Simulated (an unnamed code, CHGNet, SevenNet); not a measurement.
NiSi₂ (model structure, started from the AlB2 type, P6/mmm, No. 191, 3 atoms in the cell): lattice parameter c by level of theory

No measured value is used here.

```tsv
level (code)	value (Å)
CHGNet 0.3.0	2.570
SevenNet-0	2.570
SevenNet-l3i5	2.538
LDA (unnamed code)	2.456
PBE (unnamed code)	2.502
PBEsol (unnamed code)	2.476
PBE-D3(BJ) (unnamed code)	4.623
r²SCAN (unnamed code)	2.476
```

Spin-polarised start: LDA, PBE, PBEsol, PBE-D3(BJ), r²SCAN. CHGNet 0.3.0, SevenNet-0, SevenNet-l3i5: the cell moved over 20 % in volume from its start. LDA, PBE, PBEsol, PBE-D3(BJ), r²SCAN: the starting moments vanished in the run, and other orders were not tried. PBE-D3(BJ): the relaxation ended in a different, stretched cell (a = 3.981 Å, c = 4.623 Å, against a = 4.260 Å, c = 2.502 Å with PBE), so its c can't be compared with the other rows and doesn't show the effect of dispersion on one structure; this run also warned that a distance lies near a switch of the dispersion term, which can move the cell. Cutoffs differ between the levels. The unnamed code's density-functional and Hartree–Fock values are scalar-relativistic unless marked +SOC, with PAW data made under PBE.

Machine-learned potentials (CHGNet 0.3.0, SevenNet-0, SevenNet-l3i5) are trained on DFT data: a solid inside that data is no test of them.

A model structure was made by putting elements into a prototype or built by hand; it is no filed structure, need not be a known phase, and can be a saddle point held by its symmetry.

The unnamed code is a first-principles code.
